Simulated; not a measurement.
## LiCl: response to strain

Start from LiCl in the rock salt structure (space group Fm-3m, No. 225).

```xyz
2
Lattice="0.0000 2.5321 2.5321 2.5321 0.0000 2.5321 2.5321 2.5321 0.0000" Properties=species:S:1:pos:R:3 pbc="T T T"
Li     0.0000     0.0000     0.0000
Cl     2.5321     2.5321     2.5321
```

Cartesian axes are those of the cell as printed.

Strains are applied to the cell and any free atomic positions relax; under biaxial strain the out-of-plane vector relaxes too.

The values are results of PBEsol, no spin-orbit coupling, not measurements.

Candidates:
(a) biaxial strain +2.00 %, plane normal [001], relaxed out of plane
(b) biaxial strain −0.50 %, plane normal [001], relaxed out of plane
(c) biaxial strain −1.50 %, plane normal [001], relaxed out of plane
(d) biaxial strain −1.00 %, plane normal [001], relaxed out of plane
(e) biaxial strain +3.00 %, plane normal [001], relaxed out of plane

### Question
Order them by out-of-plane strain, lowest first.

### Answer
(e) biaxial strain +3.00 %, plane normal [001], relaxed out of plane (-1.86 %), (a) biaxial strain +2.00 %, plane normal [001], relaxed out of plane (-1.27 %), (b) biaxial strain −0.50 %, plane normal [001], relaxed out of plane (+0.34 %), (d) biaxial strain −1.00 %, plane normal [001], relaxed out of plane (+0.68 %), (c) biaxial strain −1.50 %, plane normal [001], relaxed out of plane (+1.03 %)

No phonon test of stability was made.
